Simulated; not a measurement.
Subject: the energy change from cell B to cell A (4 Al replaced by Ga). Reaction: cell B + 4 Ga (Cmce) → cell A + 4 Al (fcc). A negative value means that the right-hand side lies lower.

Cell A: fcc Al with two symmetric tilt grain boundaries, at fractional heights 0 and 0.5 along c, all 4 Ga sitting in the one at 0; composition Al68Ga4, 2.82 g/cm³, unstrained in plane, with a, b and their angle held at those of Al (fcc, Fm-3m); spin state with PBE: run without spin, k-point mesh 5×4×2.
```
CELL_PARAMETERS angstrom
      8.08222     0.00000     0.00000
      0.00000     9.03620     0.00000
      0.00000     0.00000    17.03350
ATOMIC_POSITIONS crystal
  Ga 0.25000 0.77904 0.00000
  Al 0.25000 0.10467 0.08967
  Al 0.00000 0.89627 0.14911
  Ga 0.75000 0.77904 0.00000
  Al 0.75000 0.10467 0.08967
  Al 0.50000 0.89627 0.14911
  Al 0.00000 0.60467 0.08967
  Al 0.25000 0.39627 0.14911
  Al 0.25000 0.70092 0.19490
  Al 0.00000 0.50114 0.25115
  Al 0.50000 0.60467 0.08967
  Al 0.75000 0.39627 0.14911
  Al 0.75000 0.70092 0.19490
  Al 0.50000 0.50114 0.25115
  Al 0.00000 0.20092 0.19490
  Al 0.25000 0.00114 0.25115
  Al 0.25000 0.30131 0.30834
  Al 0.00000 0.10716 0.35391
  Al 0.50000 0.20092 0.19490
  Al 0.75000 0.00114 0.25115
  Al 0.75000 0.30131 0.30834
  Al 0.50000 0.10716 0.35391
  Al 0.00000 0.80131 0.30834
  Al 0.25000 0.60716 0.35391
  Al 0.25000 0.89657 0.41218
  Al 0.00000 0.71317 0.50000
  Al 0.50000 0.80131 0.30834
  Al 0.75000 0.60716 0.35391
  Al 0.75000 0.89657 0.41218
  Al 0.50000 0.71317 0.50000
  Al 0.00000 0.39657 0.41218
  Al 0.25000 0.21317 0.50000
  Ga 0.00000 0.27904 0.00000
  Al 0.50000 0.39657 0.41218
  Al 0.75000 0.21317 0.50000
  Ga 0.50000 0.27904 0.00000
  Al 0.00000 0.97895 0.00000
  Al 0.50000 0.97895 0.00000
  Al 0.25000 0.47895 0.00000
  Al 0.75000 0.47895 0.00000
  Al 0.00000 0.01275 0.50000
  Al 0.50000 0.01275 0.50000
  Al 0.25000 0.51275 0.50000
  Al 0.75000 0.51275 0.50000
  Al 0.25000 0.10467 0.91033
  Al 0.00000 0.89627 0.85089
  Al 0.75000 0.10467 0.91033
  Al 0.50000 0.89627 0.85089
  Al 0.00000 0.60467 0.91033
  Al 0.25000 0.39627 0.85089
  Al 0.25000 0.70092 0.80510
  Al 0.00000 0.50114 0.74885
  Al 0.50000 0.60467 0.91033
  Al 0.75000 0.39627 0.85089
  Al 0.75000 0.70092 0.80510
  Al 0.50000 0.50114 0.74885
  Al 0.00000 0.20092 0.80510
  Al 0.25000 0.00114 0.74885
  Al 0.25000 0.30131 0.69166
  Al 0.00000 0.10716 0.64609
  Al 0.50000 0.20092 0.80510
  Al 0.75000 0.00114 0.74885
  Al 0.75000 0.30131 0.69166
  Al 0.50000 0.10716 0.64609
  Al 0.00000 0.80131 0.69166
  Al 0.25000 0.60716 0.64609
  Al 0.25000 0.89657 0.58782
  Al 0.50000 0.80131 0.69166
  Al 0.75000 0.60716 0.64609
  Al 0.75000 0.89657 0.58782
  Al 0.00000 0.39657 0.58782
  Al 0.50000 0.39657 0.58782
```

Cell B: the same two grain boundaries in pure Al, composition Al72, 2.61 g/cm³, unstrained in plane, with a, b and their angle held at those of Al (fcc, Fm-3m); spin state with PBE: run without spin, k-point mesh 5×4×2.
```
CELL_PARAMETERS angstrom
      8.08222     0.00000     0.00000
      0.00000     9.03620     0.00000
      0.00000     0.00000    16.91894
ATOMIC_POSITIONS crystal
  Al 0.25000 0.78572 0.00000
  Al 0.25000 0.10443 0.08796
  Al 0.00000 0.89407 0.14725
  Al 0.75000 0.78572 0.00000
  Al 0.75000 0.10443 0.08796
  Al 0.50000 0.89407 0.14725
  Al 0.00000 0.60443 0.08796
  Al 0.25000 0.39407 0.14725
  Al 0.25000 0.69997 0.19266
  Al 0.00000 0.50000 0.25000
  Al 0.50000 0.60443 0.08796
  Al 0.75000 0.39407 0.14725
  Al 0.75000 0.69997 0.19266
  Al 0.50000 0.50000 0.25000
  Al 0.00000 0.19997 0.19266
  Al 0.25000 0.00000 0.25000
  Al 0.25000 0.30003 0.30734
  Al 0.00000 0.10593 0.35275
  Al 0.50000 0.19997 0.19266
  Al 0.75000 0.00000 0.25000
  Al 0.75000 0.30003 0.30734
  Al 0.50000 0.10593 0.35275
  Al 0.00000 0.80003 0.30734
  Al 0.25000 0.60593 0.35275
  Al 0.25000 0.89557 0.41204
  Al 0.00000 0.71428 0.50000
  Al 0.50000 0.80003 0.30734
  Al 0.75000 0.60593 0.35275
  Al 0.75000 0.89557 0.41204
  Al 0.50000 0.71428 0.50000
  Al 0.00000 0.39557 0.41204
  Al 0.25000 0.21428 0.50000
  Al 0.00000 0.28572 0.00000
  Al 0.50000 0.39557 0.41204
  Al 0.75000 0.21428 0.50000
  Al 0.50000 0.28572 0.00000
  Al 0.00000 0.98602 0.00000
  Al 0.50000 0.98602 0.00000
  Al 0.25000 0.48602 0.00000
  Al 0.75000 0.48602 0.00000
  Al 0.00000 0.01398 0.50000
  Al 0.50000 0.01398 0.50000
  Al 0.25000 0.51398 0.50000
  Al 0.75000 0.51398 0.50000
  Al 0.25000 0.10443 0.91204
  Al 0.00000 0.89407 0.85275
  Al 0.75000 0.10443 0.91204
  Al 0.50000 0.89407 0.85275
  Al 0.00000 0.60443 0.91204
  Al 0.25000 0.39407 0.85275
  Al 0.25000 0.69997 0.80734
  Al 0.00000 0.50000 0.75000
  Al 0.50000 0.60443 0.91204
  Al 0.75000 0.39407 0.85275
  Al 0.75000 0.69997 0.80734
  Al 0.50000 0.50000 0.75000
  Al 0.00000 0.19997 0.80734
  Al 0.25000 0.00000 0.75000
  Al 0.25000 0.30003 0.69266
  Al 0.00000 0.10593 0.64725
  Al 0.50000 0.19997 0.80734
  Al 0.75000 0.00000 0.75000
  Al 0.75000 0.30003 0.69266
  Al 0.50000 0.10593 0.64725
  Al 0.00000 0.80003 0.69266
  Al 0.25000 0.60593 0.64725
  Al 0.25000 0.89557 0.58796
  Al 0.50000 0.80003 0.69266
  Al 0.75000 0.60593 0.64725
  Al 0.75000 0.89557 0.58796
  Al 0.00000 0.39557 0.58796
  Al 0.50000 0.39557 0.58796
```

Reference: Al (fcc, Fm-3m), 4 atoms in the cell, the relaxed perfect crystal repeated, atoms not moved again, k-point mesh 5×4×40 on the run's own vectors.

Reference: Ga (Cmce), 4 atoms in the cell, k-point mesh 16×16×14 on the run's own vectors. Conventional cell: a = 4.591 Å, b = 7.735 Å, c = 4.577 Å, α = β = γ = 90.00°.

Plane-wave PAW calculations with the program, its default PAW set, cutoff 420 eV, 500 eV for r2SCAN. The structures are at rest with PBE, within the held lattices; other levels are single points on them. Neutral cells; Fermi-Dirac smearing of at most 0.10 eV in the solids, energies taken to zero width. The lattices are those relaxed with PBE or held as stated, so at other levels the solids can be strained, which adds to the spread. Larger cells are relaxed from a start prepared with the learned potential CHGNet, on a coarser mesh till forces fall under 0.03 eV/Å, which some starts already meet. A dispersion term (D3(BJ), or D4 for r2SCAN) was computed beside these levels and is taken off wherever the name lacks it. Nuclei at rest; no vibrational terms. Cells are local rest points, mostly with their start's symmetry. No correction for cell size. Cell A has symmetry Amm2 within 0.02 Å and got no random move, so less symmetric positions, which may lie lower, weren't tried. Cell B has symmetry Cmcm within 0.02 Å and got no random move, so less symmetric positions, which may lie lower, weren't tried.

### Question
Give the value at the level r2SCAN.

### Answer
0.02 eV, for cell B + 4 Ga (Cmce) → cell A + 4 Al (fcc).

### Question
How does the value move with the functional?

### Answer
```
Method  value (eV)  less r2SCAN
------  ----------  -----------
PBE          -0.31        -0.33
```

The levels shown span 0.33 eV, from PBE (-0.31) to r2SCAN (0.02).
